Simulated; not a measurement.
# BaAg2GeS4 under a change: uniaxial strain ε_zz = −1.50 %

The parent structure is BaAg$_{2}$GeS$_{4}$ (space group I-42m, No. 121; a = 6.846 Å, c = 8.279 Å). Axes: x, y, z lie along a, b, c of the conventional cell.

Perturbation: uniaxial strain ε_zz = −1.50 %, all other strain components held at zero; the atoms relax in the strained cell.

Method: PBE (PAW, scalar-relativistic without spin-orbit coupling). k-mesh 7×7×7 (Γ-centred); smearing 0.05 eV (Fermi–Dirac).

* **Shortest interatomic distance**: 2.241 Å (base 2.245 Å)
* **Energy relative to the base (free energy F)**: +0.8 meV/atom
* **Pressure (mean of the normal stresses, compression positive)**: 0.60 GPa (base 0.00 GPa)
* **Band gap**: 0.52 eV (base 0.55 eV)
* **Gap character**: indirect, M → Γ (base indirect, M → Γ)
* **Width of the top valence band**: 1.36 eV (base 1.29 eV)
* **Electron mass**: 0.27 mₑ along z, 0.18 mₑ across (at Γ) (base 0.27 mₑ along c, 0.18 mₑ across (at Γ))
* **Hole mass**: 0.86 mₑ along k, 0.46 mₑ across (at M) (base 0.84 mₑ along k, 0.49 mₑ across (at M))
* **Stress (xx, yy, zz, yz, xz, xy; compression positive)**: (0.54, 0.54, 0.71, 0.00, 0.00, 0.00) GPa

Effective masses come from finite differences of ±0.01 Å⁻¹. Along k means along the line from Γ to the band edge. Stability against distortions was not tested.
